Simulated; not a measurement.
## What two layers a cell, second turned by 180° and shifted by a/√3 the other way, start P6_3/mmc does to hypothetical P6_3/mmc HgI2

Start from HgI₂ in the 2H-MoS2 type structure (space group P6_3/mmc, No. 194; a = 4.0709 Å, c = 13.5609 Å; a hypothetical phase, not in the database extracts checked; layered, stacked along the Cartesian z axis).

The change: the layers are restacked (two layers a cell, second turned by 180° and shifted by a/√3 the other way, start P6_3/mmc; a/√3 is a third of the long diagonal of a hexagonal layer's cell, and shifts in brackets are in units of the in-plane vectors) and relaxed.

Computed with PBEsol-D3(BJ), spin-orbit coupling left out. Γ-centred 13×13×4 mesh, Fermi–Dirac width 0.05 eV.

```csv
quantity,base,changed,shift
volume per atom,32.44 Å³,32.40 Å³,-0.04 Å³
density,7.75 g/cm³,7.76 g/cm³,+0.01 g/cm³
lattice parameter a,4.071 Å,4.075 Å,+0.004 Å
c/a ratio,3.331,3.317,-0.014
shortest interatomic distance,3.012 Å,3.013 Å,+0.001 Å
energy relative to the base (σ→0) (to 0.01 eV only: unlike meshes or grids),0.00 eV/atom,-0.01 eV/atom,-0.01 eV/atom
band gap,zero,0.46 eV,–
"gap character (in this cell's own zone, which can be folded)",absent,"indirect, K–Γ (46 % along) → Γ–M (82 % along)",–
```

Final structure:

```xyz
6
Lattice="4.0750 0.0000 0.0000 -2.0375 3.5290 0.0000 0.0000 0.0000 13.5176" Properties=species:S:1:pos:R:3 pbc="T T T"
I      2.0375     1.1763     1.4978
Hg     0.0000     0.0000     3.3794
I      2.0375     1.1763     5.2610
I      0.0000     2.3527     8.2565
Hg     0.0000     0.0000    10.1382
I      0.0000     2.3527    12.0198
```

Cost of the whole job for the changed cell (relaxation, final SCF and bands): about 5 core-minutes (a rough figure).

With Hg and I present, leaving out spin-orbit coupling can change the band edges. Stability against distortions was not tested. All final runs are without spin polarisation. A zero or small gap of HgI2 can be the functional's error rather than a property of the material.
